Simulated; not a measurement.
# PbF2, response to strain

The parent structure is PbF₂ in the fluorite structure (space group Fm-3m, No. 225; a = 5.8987 Å). Axes: x, y, z lie along the cube axes.

Strains are applied to the cell and any free atomic positions relax.

Calculations: PBEsol, no spin-orbit coupling.

Notes on the quantities. energy relative to the base: free energy F.

| uniaxial strain ε_zz (%) | energy relative to the base (meV/atom) |
|---|---|
| 0 | 0.0 |
| 1 | 0.6 |
| 2 | ? |
| 2.5 | 3.6 |
| 3 | 5.3 |

Q: Fit ΔE = Aε² + Bε³ (ε in %) to the rows shown and predict the withheld row.

A: Least squares on the printed values gives A = 0.545 and B = 0.014 meV/atom (largest residual 0.0 meV/atom); this predicts 2.3 meV/atom, and the run gives 2.4 meV/atom, in agreement.

No phonon test of stability was made.
